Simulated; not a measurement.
**A computed series for FeS2: response to strain**

The parent structure is FeS₂ (space group Pnnm, No. 58; non-magnetic).

```xyz
6
Lattice="4.4309 0.0000 0.0000 0.0000 5.4005 0.0000 0.0000 0.0000 3.3793" Properties=species:S:1:pos:R:3 pbc="T T T"
Fe     0.0000     0.0000     0.0000
Fe     2.2154     2.7003     1.6896
S      0.8904     2.0405     0.0000
S      3.1059     0.6598     1.6896
S      1.3250     4.7408     1.6896
S      3.5405     3.3601     0.0000
```

Cartesian axes are those of the cell as printed.

Strains are applied to the cell and any free atomic positions relax; under biaxial strain the out-of-plane vector relaxes too.

Level of theory: plane-wave PAW DFT at the r2SCAN level (unnamed code 500 eV), without spin-orbit coupling.

Notes on the quantities. pressure: mean of the normal stresses, compression positive.

```json
[
 {"case": "base", "volume per atom": "13.48 Å³", "smallest direct gap": "1.66 eV", "pressure": "0.00 GPa"},
 {"case": "biaxial strain −1.07 %, plane normal [001], relaxed out of plane", "volume per atom": "(withheld)", "smallest direct gap": "1.72 eV", "pressure": "(withheld)"},
 {"case": "biaxial strain +3.21 %, plane normal [001], relaxed out of plane", "volume per atom": "14.16 Å³", "smallest direct gap": "1.44 eV", "pressure": "-6.81 GPa"},
 {"case": "isotropic strain −5.34 %", "volume per atom": "11.43 Å³", "smallest direct gap": "1.77 eV", "pressure": "(withheld)"},
 {"case": "isotropic strain +0.74 %", "volume per atom": "13.78 Å³", "smallest direct gap": "1.62 eV", "pressure": "-3.26 GPa"},
 {"case": "isotropic strain +4.80 %", "volume per atom": "15.51 Å³", "smallest direct gap": "1.45 eV", "pressure": "-15.67 GPa"},
 {"case": "tensor shear ε_xy = −2.93 %", "volume per atom": "13.47 Å³", "smallest direct gap": "1.51 eV", "pressure": "0.72 GPa"},
 {"case": "tensor shear ε_xy = +0.28 %", "volume per atom": "13.48 Å³", "smallest direct gap": "1.65 eV", "pressure": "0.01 GPa"}
]
```

What belongs in the blanks?


- biaxial strain −1.07 %, plane normal [001], relaxed out of plane, volume per atom: 13.25 Å³
- biaxial strain −1.07 %, plane normal [001], relaxed out of plane, pressure: 2.78 GPa
- isotropic strain −5.34 %, pressure: 37.54 GPa

Whether these cells are dynamically stable was not tested. Seeded moments were not kept for the base. The final runs are not spin-polarised.
